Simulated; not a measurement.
Base system: ZrN in the rock salt structure (space group Fm-3m, No. 225; a = 4.5956 Å; relaxed with 0.1 eV smearing). Axes: x, y, z lie along the cube axes.

All numbers come from PBE, no SOC, earlier PAW set.

Perturbation: tensor shear ε_xz = −1.80 % (engineering shear γ = -0.0360), atoms relaxed at fixed cell.

Q: Predict the stress tensor and what it implies for the stiffness.

A: Stress of the strained cell less that of the base (GPa, compression positive):
```
    0.1     0.0     4.3
    0.0     0.0     0.0
    4.3     0.0     0.1
```

Then −Δσ/γ with γ = 2ε = -0.0360 gives secant stiffness values (nonlinear terms included at this strain): C55 ≈ 121 GPa.

As a check, the harmonic strain energy −½ V₀ Δσ:ε is 5.9 meV/atom; the computed energy rise is 5.9 meV/atom.

Stability against distortions was not tested. All final runs are without spin polarisation.
